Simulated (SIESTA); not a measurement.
**Input and output of a self-consistent single point for a (110) slab of CsI (cut from a parent of space group no. 221; 6 atoms in the cell) (SIESTA)**

Computed with SIESTA with GGA PBEsol, numerical atomic orbitals DZP, PseudoDojo PBEsol standard norm-conserving potentials (rewritten from UPF to PSML).

The input file:

```
# files in the folder: Cs.psml I.psml (PseudoDojo PBEsol standard)
SystemName  CsI
SystemLabel csi

NumberOfAtoms                6
NumberOfSpecies              2
%block ChemicalSpeciesLabel
  1 55 Cs
  2 53 I
%endblock ChemicalSpeciesLabel
LatticeConstant              4.556290 Ang
%block LatticeVectors
     1.000000000    0.000000000    0.000000000
     0.000000000    1.414213538    0.000000000
     0.000000000    0.000000000    4.486870678
%endblock LatticeVectors
AtomicCoordinatesFormat      Fractional
%block AtomicCoordinatesAndAtomicSpecies
     0.000000000    0.500000000    0.342407000  1
     0.500000000    0.000000000    0.342407000  2
     0.000000000    0.000000000    0.499998000  1
     0.500000000    0.500000000    0.499998000  2
     0.000000000    0.500000000    0.657593000  1
     0.500000000    0.000000000    0.657593000  2
%endblock AtomicCoordinatesAndAtomicSpecies

XC.functional                GGA
XC.authors                   PBEsol
PAO.BasisSize                DZP
PAO.EnergyShift              0.01 Ry
MeshCutoff                   300 Ry
%block kgrid.MonkhorstPack
    5   0   0  0.0
    0   4   0  0.0
    0   0   1  0.0
%endblock kgrid.MonkhorstPack
OccupationFunction           FD
ElectronicTemperature        116.05 K

MaxSCFIterations             150
SCF.Mixer.Method             Pulay
SCF.Mixer.Weight             0.2
SCF.Mixer.History            8
SCF.DM.Tolerance             1.0E-04
Diag.ParallelOverK           true
WriteForces                  true
Charge.Mulliken              end
```

Output (repeated stretches shortened):

```
reinit: Reading from file input.fdf

reinit: System Name: CsI
reinit: System Label: csi

coor:   Atomic-coordinates input format  =     Fractional

siesta: Atomic coordinates (Bohr) and species
siesta:      0.00000   6.08829  13.22807  1        1
siesta:      4.30507   0.00000  13.22807  2        2
siesta:      0.00000   0.00000  19.31622  1        3
siesta:      4.30507   6.08829  19.31622  2        4
siesta:      0.00000   6.08829  25.40452  1        5
siesta:      4.30507   0.00000  25.40452  2        6

siesta: System type = slab

initatomlists: Number of atoms, orbitals, and projectors:      6    66   150

siesta: ******************** Simulation parameters ****************************
redata: Spin configuration                          = none
redata: Time-Reversal Symmetry                      = T
redata: Number of Atomic Species                    =        2
redata: Mesh Cutoff                                 =   300.0000 Ry
redata: Net charge of the system                    =     0.0000 |e|
redata: Min. number of SCF Iter                     =        0
redata: Max. number of SCF Iter                     =      150
redata: SCF convergence failure will abort job
redata: SCF mix quantity                            = Hamiltonian
redata: Mix DM or H after convergence               =   F
redata: Recompute H after scf cycle                 =   F
redata: Mix DM in first SCF step                    =   T
redata: No kicks to SCF
redata: DM Mixing Weight for Kicks                  =     0.5000
redata: Require Harris convergence for SCF          =   F
redata: Harris energy tolerance for SCF             =     0.000100 eV
redata: Require DM convergence for SCF              =   T
redata: DM tolerance for SCF                        =     0.000100
redata: Require EDM convergence for SCF             =   F
redata: EDM tolerance for SCF                       =     0.001000 eV
   [... lines left out ...]
diag: Parallel distribution                         =     1 x     1
diag: Used triangular part                          = Lower
diag: Absolute tolerance                            =  0.100E-15
diag: Orthogonalization factor                      =  0.100E-05
diag: Memory factor                                 =  1.0000

superc: Internal auxiliary supercell:     5 x     5 x     1  =      25
superc: Number of atoms, orbitals, and projectors:    150   1650   3750

                        Single-point calculation

superc: Internal auxiliary supercell:     5 x     5 x     1  =      25
superc: Number of atoms, orbitals, and projectors:    150   1650   3750

outcell: Unit cell vectors (Ang):
        4.556290    0.000000    0.000000
        0.000000    6.443567    0.000000
        0.000000    0.000000   20.443484

outcell: Cell vector modules (Ang)   :    4.556290    6.443567   20.443484
outcell: Cell angles (23,13,12) (deg):     90.0000     90.0000     90.0000
outcell: Cell volume (Ang**3)        :    600.1953
new_DM -- step:     1
Initializing Density Matrix...

Attempting to read DM from file... Failed...
DM filled with atomic data:

InitMesh: MESH = 48 x 72 x 216 = 746496
InitMesh: Mesh cutoff (required, used) =   300.000   306.734 Ry

stepf: Fermi-Dirac step function
        iscf     Eharris(eV)        E_KS(eV)     FreeEng(eV)     dDmax    Ef(eV) dHmax(eV)
   scf:    1    -2970.267804    -2965.612855    -2965.612855  0.626140 -5.403474  2.286731
   scf:    2    -2966.265270    -2965.953620    -2965.953620  0.028514 -3.121550  1.495178
   scf:    3    -2966.387199    -2966.217484    -2966.217484  0.052895 -3.563444  0.361596
   scf:    4    -2966.233935    -2966.227029    -2966.227029  0.012303 -3.702559  0.098114
   scf:    5    -2966.227715    -2966.227581    -2966.227581  0.003654 -3.721809  0.067570
   scf:    6    -2966.228770    -2966.228376    -2966.228376  0.007151 -3.753230  0.025555
   scf:    7    -2966.228430    -2966.228408    -2966.228408  0.001359 -3.742572  0.008041
   scf:    8    -2966.228408    -2966.228409    -2966.228409  0.000728 -3.739335  0.004750
   scf:    9    -2966.228410    -2966.228410    -2966.228410  0.000086 -3.738361  0.000486
SCF Convergence by DM+H criterion
max |DM_out - DM_in|         :     0.0000860123
max |H_out - H_in|      (eV) :     0.0004859008
SCF cycle converged after 9 iterations

Using DM_out to compute the final energy and forces

siesta: E_KS(eV) =            -2966.2284

siesta: E_KS - E_eggbox =     -2966.2284

siesta: Atomic forces (eV/Ang):
     1   -0.000000   -0.000000    0.041063
     2   -0.000000   -0.000000   -0.004101
     3    0.000000    0.000000    0.000039
     4    0.000000    0.000000    0.000041
     5   -0.000000   -0.000000   -0.041107
     6   -0.000000   -0.000000    0.004055
   Tot   -0.000000    0.000000   -0.000011
   Max    0.041107
   Res    0.013762    sqrt( Sum f_i^2 / 3N )
   Max    0.041107    constrained

Stress tensor Voigt[x,y,z,yz,xz,xy] (kbar):       -1.03        8.12        0.62        0.00        0.00       -0.00
(Free)E + p*V (eV/cell)    -2967.1905
Target enthalpy (eV/cell)    -2966.2284

siesta: Program's energy decomposition (eV):
siesta: Ebs     =      -582.687860
siesta: Eions   =      4589.336397
siesta: Ena     =      1350.910491
siesta: Ekin    =       687.496221
siesta: Enl     =       434.510164
siesta: Eso     =         0.000000
siesta: Edftu   =         0.000000
siesta: DEna    =        33.796939
siesta: DUscf   =         1.210897
siesta: DUext   =         0.000000
siesta: Ex      =      -798.654045
siesta: Ec      =       -86.162679
siesta: Exc     =      -884.816725
siesta: Eharris =     -2966.228410
siesta: Etot    =     -2966.228410
siesta: FreeEng =     -2966.228410

siesta: Atomic forces (eV/Ang):
siesta:      1   -0.000000   -0.000000    0.041063
siesta:      2   -0.000000   -0.000000   -0.004101
siesta:      3    0.000000    0.000000    0.000039
siesta:      4    0.000000    0.000000    0.000041
siesta:      5   -0.000000   -0.000000   -0.041107
siesta:      6   -0.000000   -0.000000    0.004055
siesta: ----------------------------------------
siesta:    Tot   -0.000000    0.000000   -0.000011

siesta: Stress tensor (static) (eV/Ang**3):
siesta:    -0.000643   -0.000000    0.000000
siesta:    -0.000000    0.005066    0.000000
siesta:     0.000000    0.000000    0.000386

   [... lines left out ...]
siesta: Cell volume =        600.195338 Ang**3
siesta:          -2.56833451         -2.35615728  kBar
   [... lines left out ...]

Species: Cs
Atom  Qatom  Qorb
               5s      6s      6s      5py     5pz     5px     6py     6pz
               6px
   1  8.717   1.955   0.403  -0.040   1.989   1.990   1.977   0.209   0.087
              0.146
   3  9.051   1.939   0.505  -0.078   1.982   1.994   1.956   0.231   0.273
              0.250
   5  8.717   1.955   0.403  -0.040   1.989   1.990   1.977   0.209   0.087
              0.146

Species: I
Atom  Qatom  Qorb
               5s      5s      5py     5pz     5px     5py     5pz     5px
               5Pdxy   5Pdyz   5Pdz2   5Pdxz   5Pdx2-y2
   2  7.178   1.795   0.049   1.845   1.880   1.831  -0.092  -0.088  -0.060
              0.005   0.002   0.004   0.003   0.004
   4  7.160   1.772   0.059   1.828   1.867   1.830  -0.062  -0.092  -0.066
              0.005   0.005   0.005   0.005   0.005
   6  7.178   1.795   0.049   1.845   1.880   1.831  -0.092  -0.088  -0.060
              0.005   0.002   0.004   0.003   0.004

mulliken: Qtot =       48.000

Mulliken Atomic Populations:
Atom #   charge [q] valence [e]  Species
     1     0.283327    8.716673  Cs
     2    -0.177904    7.177904  I
     3    -0.050669    9.050669  Cs
     4    -0.160175    7.160175  I
     5     0.283320    8.716680  Cs
     6    -0.177899    7.177899  I
 Total     0.000000

siesta: Electric dipole (a.u.)  =    0.000000    0.000000    0.000006
siesta: Electric dipole (Debye) =    0.000000    0.000000    0.000015
```

The run converged in 9 iterations.

The starting cell has typed, rounded lattice constants, without a prior relaxation at this level. The slab is cut from that crystal, and its faces are unrelaxed. Its lattice was rescaled by up to half a per cent. Spin polarisation is off, though cut faces can carry moments; a gap of a slab can lie between surface states. Values carry the incompleteness of an atom-centred basis.
